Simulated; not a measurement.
LiNbO₃ (R-3c, the paraelectric high-temperature phase held by symmetry, not the ferroelectric R3c phase of room temperature), PBEsol, rigid bands: Condition of this run: hydrostatic pressure 5 GPa (the target of the relaxation). band gap 2.65 eV, N_c = 9.23e19 cm⁻³ and N_v = 5.24e20 cm⁻³ at 300 K, conductivity masses along z (a = (2.56, 1.48, 4.50) Å; b = (-2.56, 1.48, 4.50) Å; c = (0.00, -2.96, 4.50) Å) of 0.477 mₑ (electrons) and 1.96 mₑ (holes). Take k_BT = 0.02585 eV.

Problem. A film of it is 2 nm thick, with its normal along the direction named. Estimate the confinement energies in an infinite well.

Solution. ħ²π²/(2m t²) = 0.376 eV·nm²/(m/mₑ × t²) gives 197 meV for electrons and 48.0 meV for holes, so the gap would widen to about 2.90 eV. Finite barriers and nonparabolic bands lower this, and with several valleys or bands the heaviest mass along the normal sets the lowest level, not this average.

Problem. Find the intrinsic carrier density and the intrinsic Fermi level.

Solution. n_i = √(N_c N_v) exp(−E_g/2k_BT) = 2.20e20 × exp(−51.25) = 1.2e-2 cm⁻³. The level lies (k_BT/2) ln(N_v/N_c) = 22 meV from mid-gap (positive towards the conduction band). Each 0.1 eV added to the gap lowers n_i by a factor of 6.9.

Problem. What thermal injection velocity √(2k_BT/πm) limits a ballistic channel along the direction named?

Solution. 7.79e6 cm/s for electrons and 3.84e6 cm/s for holes, a ratio of √(m_h/m_e) = 2.03, for dilute carriers.

Rigid, parabolic bands with the computed gap; masses take one relaxation time for all states. Spin-orbit coupling is left out; where it splits the top of the valence band, N_v and the p-type Seebeck coefficient come out somewhat high without it.
